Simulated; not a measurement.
Base system: GaAs in the zinc blende structure (space group F-43m, No. 216; a = 5.746 Å). Axes: x, y, z lie along the cube axes.

All numbers come from PBE, without spin-orbit coupling, earlier PAW set.

Before the change:

| Property | Result |
|---|---|
| Gap character | direct at Γ |
| Smallest direct gap | 0.16 eV |

Now apply this change: biaxial strain +3.33 %, plane normal [111], relaxed out of plane (Cartesian); in-plane vectors clamped, the third vector and the atoms free.

Q: Predict the new gap character, smallest direct gap, out-of-plane strain and energy relative to the base.

A: The gap character changes from direct at Γ to indirect, Γ–S₀ (7 % along) → Γ; the smallest direct gap goes up by 0.12 eV to 0.28 eV; the out-of-plane strain is -1.29 %; the energy increases by 22 meV/atom.

Whether these cells are dynamically stable was not tested. The zero or small gap of GaAs can change with the level of theory. k-point labels follow each cell's own Brillouin zone.
